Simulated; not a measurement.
Start of a relaxation of (ZnTe)2/(CdTe)4 zinc blende (001) superlattice on ZnTe:

```
CELL_PARAMETERS angstrom
      4.36992     0.00000     0.00000
      0.00000     4.36992     0.00000
      0.00000     0.00000    20.03600
ATOMIC_POSITIONS crystal
  Zn 0.00000 0.00000 0.00000
  Te 0.50000 0.00000 0.07711
  Zn 0.50000 0.50000 0.15422
  Te 0.00000 0.50000 0.23133
  Cd 0.00000 0.00000 0.31778
  Te 0.50000 0.00000 0.40422
  Cd 0.50000 0.50000 0.49067
  Te 0.00000 0.50000 0.57711
  Cd 0.00000 0.00000 0.66356
  Te 0.50000 0.00000 0.75000
  Cd 0.50000 0.50000 0.83644
  Te 0.00000 0.50000 0.92289
```

Level of theory: PBE (plane waves to 420 eV, PAW). No spin–orbit coupling. Its k-point mesh 6×6×1, Fermi–Dirac width 0.01 eV.

Held fixed: cell quantities a, b, angles; free forces relaxed under 0.02 eV/Å.

### Question
What does it relax into, and how much energy is released?

### Answer
The energy falls by 0.068 eV, and the end has space group P-4m2, which the start had and the run cannot lower.

```
CELL_PARAMETERS angstrom
      4.36992     0.00000     0.00000
      0.00000     4.36992     0.00000
      0.00000     0.00000    20.50833
ATOMIC_POSITIONS crystal
  Zn 0.00000 0.00000 0.00169
  Te 0.50000 0.00000 0.07711
  Zn 0.50000 0.50000 0.15253
  Te 0.00000 0.50000 0.22735
  Cd 0.00000 0.00000 0.31514
  Te 0.50000 0.00000 0.40241
  Cd 0.50000 0.50000 0.48975
  Te 0.00000 0.50000 0.57711
  Cd 0.00000 0.00000 0.66447
  Te 0.50000 0.00000 0.75181
  Cd 0.50000 0.50000 0.83909
  Te 0.00000 0.50000 0.92688
```
